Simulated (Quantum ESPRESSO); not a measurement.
# A short convergence ladder for LiMnTe₂ (P3m1, 4 atoms in the cell)

```xyz
4
Lattice="4.2195 0.0000 0.0000 -2.1097 3.6542 0.0000 0.0000 0.0000 7.1774" Properties=species:S:1:pos:R:3 pbc="T T T"
Li     0.0000     0.0000     5.7702
Mn     0.0000     2.4361     2.5033
Te     0.0000     2.4361     7.1580
Te     2.1097     1.2181     3.6580
```
Moments meant for the start (each program seeds them in its own way; μB, in the order of the atoms Li Mn Te Te): 0.0 4.0 0.0 0.0.

Base method: LDA (PZ), GBRV 1.5 ultrasoft (LDA) pseudopotentials (plane waves; Quantum ESPRESSO 7.5).

Base settings: ecutwfc = 50 Ry; ecutrho = 400 Ry; occupations = smearing; smearing = fd; degauss = 0.0073499 Ry; nspin = 2; potentials = {Li: li_lda_v1.4.uspp.F.UPF, Mn: mn_lda_v1.5.uspp.F.UPF, Te: te_lda_v1.uspp.F.UPF}; K_POINTS = automatic 3 3 2 0 0 0; conv_thr = 1e-10 Ry; mixing_beta = 0.5.

**The density cutoff**

The mesh stays at the base's, so the ladder's end is converged at best in this setting alone.

Only quantities that move along the ladder and can be compared are tabulated.

| ecutrho | free energy less the last step's (meV/atom) | pressure (GPa) | largest difference of a force vector from the last step's (eV/Å) |
|---|---|---|---|
| 100 Ry | 11.49 | -3.10 | 0.013 |
| 150 Ry | 0.14 | -2.70 | 0.000 |
| 400 Ry | -0.01 | -2.71 | 0.000 |
| 800 Ry | 0.00 | -2.71 | 0.000 |

Coarsest ecutrho that holds the forces within 0.005 eV/Å of the last step, with all finer ones: 150 Ry; the step before is off by 0.013 eV/Å.

Coarsest ecutrho that holds the pressure within 0.2 GPa of the last step, with all finer ones: 150 Ry; the step before is off by 0.39 GPa.

Coarsest ecutrho that holds the free energy within 2 meV/atom of the last step, with all finer ones: 150 Ry; the step before is off by 11 meV/atom.

On the base run: the starting cell comes from a database of computed structures (which also holds hypothetical and non-ambient phases and stackings), without a prior relaxation at this level. Its lattice was rescaled by up to half a per cent. One atom was moved a little off its site on purpose. With one magnetic atom in the cell only a parallel order is possible. Without a gap this mesh is coarse (it stands for a supercell whose shortest vector is 13 Å).
